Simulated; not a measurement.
Starting structure for H2O on the 1x1 (10-10) surface of wurtzite AlN (cut with top plane Al + N), one in a 2x1 cell, started at the site 'hollow Al-Al-N-N'.

Host crystal: wurtzite AlN, with a band gap (PBE, scalar-relativistic without spin-orbit coupling).

```xyz
35
Lattice="6.2605 0.0000 0.0000 0.0000 5.0182 0.0000 0.0000 0.0000 28.5000" Properties=species:S:1:pos:R:3 pbc="T T T"
Al     1.5651     5.1306     9.9986
Al     4.6954     5.1306     9.9986
N      1.5651     1.8725     9.7801
N      4.6954     1.8725     9.7801
Al     0.0000     2.4583    10.5517
Al     3.1303     2.4583    10.5517
N      0.0000     4.3731    10.6282
N      3.1303     4.3731    10.6282
Al     0.0000     5.0106    12.4874
Al     3.1303     5.0106    12.4874
N      0.0000     1.8946    12.4474
N      3.1303     1.8946    12.4474
Al     1.5651     2.4809    13.3250
Al     4.6954     2.4809    13.3250
N      1.5651     4.3993    13.3470
N      4.6954     4.3993    13.3470
Al     1.5651     4.9900    15.1750
Al     4.6954     4.9900    15.1750
N      1.5651     1.8903    15.1530
N      4.6954     1.8903    15.1530
Al     0.0000     2.5016    16.0126
Al     3.1303     2.5016    16.0126
N      0.0000     4.4037    16.0526
N      3.1303     4.4037    16.0526
Al     0.0000     4.9673    17.9483
Al     3.1303     4.9673    17.9483
N      0.0000     1.8640    17.8718
N      3.1303     1.8640    17.8718
Al     1.5651     2.6215    18.5014
Al     4.6954     2.6215    18.5014
N      1.5651     4.3816    18.7199
N      4.6954     4.3816    18.7199
O      0.2149     3.4157    20.2199
H      0.8149     4.1857    20.3699
H      0.8149     2.6457    20.3699
```

Calculation: PBE (plane waves to 420 eV, PAW).

Set-up: 35 atoms, 8.9 Å thick at the start under the adsorbate (thin: gaps and levels are the slab's own); mesh 3x4x1; 0.01 eV smearing; dipole correction on; 16 atoms held, the rest relaxed; no symmetry held; no spin, no spin-orbit, no U, no dispersion correction. Held atoms (counted from 1): 1, 2, 3, 4, 5, 6, 7, 8, 9, 10, 11, 12, 13, 14, 15, 16.

Q: Which atoms move most when this structure relaxes, how far, and what energy is gained?

A: the energy falls by 4.32 eV; the adsorbate came apart. At the end it is bonded to Al + N. In PBE it is, or lies within 0.03 eV of, the lowest of the starts that converged. Moves over a fifth of the largest (Å, atoms counted from 1):

```json
[
 {"atom": "O33", "Δx": "1.28", "Δy": "-1.57", "Δz": "0.21"},
 {"atom": "H35", "Δx": "0.91", "Δy": "-0.29", "Δz": "0.84"},
 {"atom": "H34", "Δx": "0.74", "Δy": "0.59", "Δz": "-0.70"}
]
```

Path of the relaxation:

```tsv
step	E − E_final (eV)
1	4.323
5	2.434
9	1.945
13	1.697
17	0.381
21	0.073
25	0.009
29	0.000
```
